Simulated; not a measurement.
Antifluorite Rb2S was calculated with RPBE (plane waves, PAW).

Settings: plane-wave cutoff 520 eV, 8×8×8 k mesh, Fermi–Dirac smearing 0.01 eV, scalar-relativistic PAW data made under PBE.

Results at a series of volumes:

| V (Å³/atom) | E − E_lowest (meV/atom) | P (GPa) |
|---|---|---|
| 40.383 | 7.09 | 0.931 |
| 41.242 | 3.04 | 0.587 |
| 42.101 | 0.73 | 0.278 |
| 42.961 | 0.00 | 0.001 |
| 43.820 | 0.68 | -0.248 |
| 44.679 | 2.62 | -0.472 |
| 45.538 | 5.70 | -0.673 |

Q: Estimate the bulk modulus from the pressures at 42.101 and 43.820 Å³/atom, and compare it with a fit to all energies.

A: B = −V dP/dV. Between V = 42.101 and 43.820 Å³/atom, dP/dV = (-0.248 − (0.278))/(43.820 − 42.101) = -0.306 GPa per Å³/atom; at the midpoint 42.960 Å³/atom this gives B ≈ 13.1 GPa. The third-order Birch–Murnaghan fit gives V0 = 42.963 Å³/atom, B0 = 13.1 GPa, B′ = 4.4, which lies within 1 % of that estimate.

Note: the cell is over a tenth larger than the published one: the level's own overestimate first of all, though another phase or state, or a fault of the published cell, is possible.

Computed values are for the static lattice.
